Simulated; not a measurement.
A user runs the unnamed code on CrO2 (Pca2_1, 12 atoms in the cell) and asks whether the run is sound. The aim is a self-consistent single point with DFT, LDA (PW92)+U, plane waves, default PAW files made with PBE.

Cell that was meant: a = 4.7915 Å, b = 4.6166 Å, c = 4.6248 Å, α = 90.00°, β = 90.00°, γ = 90.00°.

Part of the input:

Unnamed-code input:
```yaml
    - { symbol: O, position: [0.771000, 0.463000, 0.500000] }
    - { symbol: O, position: [0.729000, 0.463000, 0.000000] }
    - { symbol: O, position: [0.271000, 0.537000, 0.500000] }
basis:
  ecutrho_ratio: 2
kpoints:
  mp_grid: { grid: [3, 4, 4] }
hamiltonian:
```

The program printed (abridged):

```
WARN basis.ecutwfc = 420 eV, the default
   [... lines left out ...]
PAW frozen core: O, regenerated for the run's functional, and the local potential with it
Initial density: superposition of atomic densities (chi_scale 0.1, normalization cell, long waves kept (reshape's long-wave potential 0.02 eV rms))
Starting moments: Σ|m| = 12 μB on 4 of 12 sites
Initial wavefunctions: pseudopotential atomic-orbital guess
Eigensolver: davidson
Functional: x = slater, c = lda
SCF iter   1: F=—  HF=-17719.348866 eV  |F-HF|=—  |Δ(HF+E_count)|=         —  Δρ=6.33e-2 (↑4.84e-2 ↓6.33e-2)  dr2=6.86e0  dr2_m=1.26e0  M=8.000 μB ∫|m|=11.518 μB  β_m=0.30  ethr=3.10e-3  ⟨swp⟩=5.6  Hψ=8258  notcnv=0
all-band conjugate gradients solve this SCF's bands
preconditioner: auto → Kerker (q_TF=auto, 2.736 Å⁻¹)
   [... lines left out ...]
SCF iter  35: F=—  HF=-17722.212782 eV  |F-HF|=—  |Δ(HF+E_count)|=   4.66e-7  S|Δr|=    0.00e0  Δρ=1.30e-5 (↑1.30e-5 ↓2.23e-6)  dr2=2.00e-7  dr2_m=3.12e-8  M=8.000 μB ∫|m|=10.554 μB  β_m=0.95  ethr=7.61e-10  ⟨swp⟩=2.1  Hψ=3740  notcnv=0  defer=195
SCF iter  36: F=-17722.212782 eV  HF=-17722.212782 eV  |F-HF|=4.25e-9  |Δ(HF+E_count)|=   2.08e-9  S|Δr|=    0.00e0  Δρ=2.27e-6 (↑2.27e-6 ↓7.66e-7)  dr2=4.31e-9  dr2_m=1.47e-9  M=8.000 μB ∫|m|=10.554 μB  ethr=9.62e-11  ⟨swp⟩=8.4  Hψ=8915  notcnv=0
SCF 1 converged in 36 iterations: F = -17722.212782 eV  dr2 = 4.31e-9
the last iteration of the SCF fills more bands at one k-point than at another: 54 at σ=↑ k=0 and 57 at σ=↑ k=15 …
Stability not checked (fill_not_monotonic)
Magnetization: 8.0000 μB (56.0000 up, 48.0000 down)
Absolute magnetization: 10.5540 μB (∫|ρ↑−ρ↓|, with the PAW one-centre terms)
Spin contamination: 0.4623 ħ² per cell (⟨S²⟩ above its minimum at these occupations)
   [... lines left out ...]
Free energy (F): -17722.212782 eV
Fermi energy:    12.422633 eV
   [... lines left out ...]
  The stress holds the Pulay correction, which leaves out the density cutoff's part. Without it, at fixed plane waves, as pw.x and ABINIT print it …
Occupation matrices written to occupation_matrices
```

Problem. Is anything amiss in this input, and did it matter?

Solution. The run is not sound. The fault is a density cutoff or grid that is too coarse. The density and potential grid has to resolve products of orbitals and any augmentation charge. To fix it, restore the density cutoff. The run converged in 36 iterations without an error; against the sound input the free energy goes down by 2.9 meV/atom, the pressure goes from -3.19 to -2.41 GPa, the largest force stays at 0.939 eV/Å and the size of the net moment stays at 0.67 μB/atom. The full log also holds (shortened here): “WARN basis.ecutrho_ratio = 2 (ecutrho = 840 eV) is below the records' recommended cutoff”. At a fixed set of plane waves, without the program's Pulay estimate, the pressure is -3.83 GPa against -4.61 GPa.

The sound input it was made from differs as follows (other fixes are possible):
```diff
-basis:
-  ecutrho_ratio: 2
```

With that input, the run converged in 36 iterations: free energy E − TS (on the zero of these files) -17722.1778 eV; Fermi level (on the code's own zero) 12.42 eV; pressure -3.19 GPa; largest force (vector length) 0.939 eV/Å; size of the cell's spin moment 8.00 μB (DFT, LDA (PW92)+U, plane waves, default PAW files made with PBE).

On the sound input: the starting cell was generated: these elements placed on a structure prototype, without a prior relaxation; it need not be a known phase or ordering of this composition. Its lattice was rescaled by a random factor within 2.5 % of one. The magnetic order is the one reached from the typed start; others were not searched systematically. With U or open f shells several self-consistent states can exist. With a pressure of about -3 GPa the cell is away from its equilibrium volume at this level. The unnamed code's pressure includes its estimate of the finite-basis (Pulay) stress. Without the estimate this run gives -4.61 GPa. Without a gap this mesh is coarse (it stands for a supercell whose shortest vector is 14 Å).

These are the values that this program gave, and no reference: magnets with a U can end in a higher state.
